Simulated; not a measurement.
Structures of equal composition on the (000-1) surface of 4H silicon carbide (C plane on top): (√3x√3)R30° Au adatom at H3; (√3x√3)R30° Au adatom at T4. The slabs share one bottom face, and each structure is named by its start. These are constructed structures in small cells; real faces may alloy, dewet or reconstruct in larger ones, and not all known structures of the face are among them. Slabs of about 11 Å with all that they carry, Fermi-Dirac smearing of 0.025 eV. Bottom of the slabs: H caps. Relaxed from the named starts with such symmetry as they have, on meshes of like density; energies extrapolated to zero smearing; no spin-orbit coupling, no U. Spin-polarised runs, if any, are marked in brackets, and their order is one that fits the cell; the others ran without spin. Where a second, spin-polarised start was run, the lower counts.

Host crystal: 4H silicon carbide, with a band gap (PBE, scalar-relativistic without spin-orbit coupling).

Calculation: PBE (plane waves to 420 eV, PAW).

Task: Put the candidates in order of energy per 1x1 cell, lowest first, for PBE.

Result: (√3x√3)R30° Au adatom at H3 (0.000 eV, no gap over 0.04 eV on the mesh), (√3x√3)R30° Au adatom at T4 (0.020 eV, no gap over 0.04 eV on the mesh)
